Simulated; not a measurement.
Here is the system:

```xyz
10
Lattice="0.0000 5.3891 5.2566 5.2566 0.0000 5.2566 5.2566 5.3891 0.0000" Properties=species:S:1:pos:R:3 pbc="T T T"
Cs     7.8849     8.0836     7.8849
Cs     2.6283     2.6945     2.6283
Na     5.2566     5.3891     5.2566
Sc     0.0000     0.0000     0.0000
Cl     2.4953     5.3891     5.2566
Cl     8.0180     5.3891     5.2566
Cl     5.2566     2.5152     5.2566
Cl     5.2566     8.2630     5.2566
Cl     5.2566     5.3891     2.4953
Cl     5.2566     5.3891     8.0180
```

No spin polarisation.

Calculations: Kohn–Sham DFT with the r2SCAN functional, run with PAW and 500 eV plane waves, spin-orbit coupling left out, earlier PAW set. k-mesh 6×6×6 (Γ-centred); smearing 0.05 eV (Fermi–Dirac).

Problem. Predict the stress, band gap and smallest direct gap.

Solution. 
- Stress (xx, yy, zz, yz, xz, xy; compression positive): (-0.28, -0.94, -0.28, 0.00, 0.00, 0.00) GPa
- Band gap: 4.35 eV
- Smallest direct gap: 4.35 eV

The cells carry an imposed strain or load. Whether these cells are dynamically stable was not tested. The final runs are not spin-polarised. The cell was made from Cs2NaScCl6 (space group Fm-3m, No. 225; a cell from a computed database, its experimental status unchecked) by this change: uniaxial strain ε_yy = +2.52 %.
